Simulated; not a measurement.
Starting structure for a constructed model of the (0001) surface of hcp Co, ferromagnetic, (√3x√3)R30° layer of Sn, one a cell, on the site that continues the host's stacking (bottom of the slab: a bare face, its two planes held).

```
CELL_PARAMETERS angstrom
      3.73938     2.15893     0.00000
     -3.73938     2.15893     0.00000
      0.00000     0.00000    28.50000
ATOMIC_POSITIONS crystal
  Co 0.33333 0.00000 0.28161
  Co 0.66667 0.66667 0.28161
  Co 0.00000 0.33333 0.28161
  Co 0.33333 0.33333 0.35236
  Co 0.66667 0.00000 0.35236
  Co 0.00000 0.66667 0.35236
  Co 0.33333 0.00000 0.42310
  Co 0.66667 0.66667 0.42310
  Co 0.00000 0.33333 0.42310
  Co 0.33333 0.33333 0.49385
  Co 0.66667 0.00000 0.49385
  Co 0.00000 0.66667 0.49385
  Co 0.33333 0.00000 0.56460
  Co 0.66667 0.66667 0.56460
  Co 0.00000 0.33333 0.56460
  Co 0.33333 0.33333 0.63535
  Co 0.66667 0.00000 0.63535
  Co 0.00000 0.66667 0.63535
  Sn 0.33333 0.00000 0.71839
```

Calculation: PBE (plane waves to 420 eV, PAW).

Model: 19-atom slab, 12.4 Å thick at the start with caps and adatoms (thin: gaps and levels are the slab's own), 10x10x1 mesh, Fermi-Dirac 0.1 eV, dipole correction, 6 atoms held, the rest relaxed; start symmetry kept, larger cells not searched; spin-polarised, no spin-orbit, no U. Held atoms (counted from 1): 1, 2, 3, 4, 5, 6.

Problem. Which atoms move most when this structure relaxes, how far, and what energy is gained?

Solution. the energy falls by 0.13 eV. It is one candidate, not shown to be the stable structure of the face. Moves over a fifth of the largest (Å, atoms counted from 1):

```tsv
atom	Δx	Δy	Δz
Sn19	0.00	0.00	-0.20
Co13	0.00	0.00	0.06
Co16	-0.04	0.02	-0.01
Co17	0.04	0.02	-0.01
Co18	0.00	-0.05	-0.01
```

Path of the relaxation:

```tsv
step	E − E_final (eV)	largest force component (eV/Å)
1	0.129	0.913
2	0.027	0.316
3	0.004	0.135
4	0.000	0.034
5	0.000	0.011
```
